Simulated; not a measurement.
The starting structures come from a database of crystals and need not be the phases stable at ambient conditions.

By PBEsol, the system below comes out a metal.

The ballistic (Sharvin) conductance counts the channels at the Fermi level: G/A = (e²/h) × channels of both spins per area.

Consider the following.

```
CELL_PARAMETERS angstrom
      5.90314     0.00000     0.00000
     -2.95157     5.11227     0.00000
      2.95157     1.70409     4.96449
ATOMIC_POSITIONS crystal
  Mg 0.75000 0.37500 0.87500
  Mg 0.25000 0.37500 0.37500
  Mg 0.75000 0.37500 0.37500
  Mg 0.25000 0.87500 0.37500
  Sn 0.00000 0.00000 0.00000
  Sn 0.50000 0.75000 0.75000
```

Space group of this cell: R-3m. The cell is strained (lengths along the current scaled by 1.03, ions clamped); by PBEsol its mean pressure is -2.5 GPa.

The current flows along the normal of the first two printed cell vectors, the (111) (indices of the unstrained crystal) plane of the conventional cell. No spin-orbit coupling; the value is a mean over 0.1 eV about the Fermi level.

Compute, with PBEsol, the ballistic conductance per area.

0.76 × 10¹⁵ S/m² for both spins.
